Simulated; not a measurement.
MgO under load (space group Fm-3m), the program with r2SCAN, rigid bands. Condition of this run: hydrostatic pressure of -6 GPa (compression positive) (the target of the relaxation). Band gap 5.20 eV, N_c = 5.22e18 cm⁻³ and N_v = 3.10e20 cm⁻³ at 300 K, conductivity masses of 0.359 mₑ (electrons) and 2.35 mₑ (holes). Take k_BT = 0.02585 eV.

Q: Find the intrinsic carrier density and the intrinsic Fermi level.

A: n_i = √(N_c N_v) exp(−E_g/2k_BT) = 4.02e19 × exp(−100.57) = 8.4e-25 cm⁻³. The level lies (k_BT/2) ln(N_v/N_c) = 53 meV from mid-gap (positive towards the conduction band). Each 0.1 eV added to the gap lowers n_i by a factor of 6.9.

Q: A film of it is 8 nm thick. Estimate the confinement energies in an infinite well.

A: ħ²π²/(2m t²) = 0.376 eV·nm²/(m/mₑ × t²) gives 16.4 meV for electrons and 2.50 meV for holes, so the gap would widen to about 5.22 eV. Finite barriers and nonparabolic bands lower this, and with several valleys or bands the heaviest mass along the normal sets the lowest level, not this average.

Q: What thermal injection velocity √(2k_BT/πm) limits a ballistic channel?

A: 8.98e6 cm/s for electrons and 3.51e6 cm/s for holes, a ratio of √(m_h/m_e) = 2.56, for dilute carriers.

Rigid bands with the computed gap; masses take one relaxation time for all states. Spin-orbit coupling is left out. Geometry: cell and atoms relaxed with PBEsol.
